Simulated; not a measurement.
OH on the 1x1 (10-10) surface of wurtzite AlN (cut with top plane Al + N), one in a 2x1 cell, started at the site 'top Al #2'

These are r2SCAN, at the PBE geometry (plane waves to 500 eV, PAW) values and carry that method's errors.

Set-up: 34 atoms, 8.9 Å thick at the start under the adsorbate (thin: gaps and levels are the slab's own); mesh 3x4x1; 0.01 eV smearing; dipole correction on; single point; no symmetry held, on the structure that PBE left; spin-polarised, ending with about 1.0 μB a cell; orders that need a larger cell were not tried, no spin-orbit, no U, no dispersion correction. The program's check for a lower electronic state was not made.

```yaml
adsorption energy against H2O(g) − ½ H2(g) at the same level: -0.56 eV
change_of_the_step_from_the_bottom_to_the_top_vacuum_level_against_the_clean_slab: 0.84 eV
height of the binding atom over the mean of the host atoms within 0.3 Å of the top one: 1.817 Å
magnetic_moment_of_the_cell: 1.00 μB
nearest_host_atoms_of_the_binding_atom: Al at 1.72 Å, N at 2.98 Å, N at 3.07 Å
note: the adsorbate left its starting site by 2.7 Å
```

A negative adsorption energy means that the adsorbate is more stable on the surface than in its reference.
